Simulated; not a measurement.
Pressure series in GaCuSe2

Base system: GaCuSe2 in the chalcopyrite structure (space group I-42d, No. 122; a = 5.6078 Å, c = 11.0965 Å).

Cell and atoms are relaxed at each pressure.

Computed with Kohn–Sham DFT with the r2SCAN functional, run with PAW and 500 eV plane waves, no spin-orbit coupling, earlier PAW set.

```tsv
variant	volume per atom	width of the top valence band
base	21.81 Å³	0.93 eV
pressure 1.8 GPa	21.29 Å³	0.98 eV
pressure 4.2 GPa	20.69 Å³	1.05 eV
pressure 9 GPa	19.71 Å³	1.17 eV
pressure 18 GPa	18.37 Å³	1.36 eV
pressure 30 GPa	?	?
pressure 45 GPa	15.99 Å³	1.85 eV
```

Q: Some entries are withheld; estimate them.

A: 
- pressure 30 GPa, volume per atom: 17.12 Å³
- pressure 30 GPa, width of the top valence band: 1.58 eV

The levels and masses belong to the bands next to the band gap. Load acts through the strain it causes; cell and atoms are relaxed under it. Stability against distortions was not tested. No other phases were tried under pressure. All final runs are without spin polarisation.
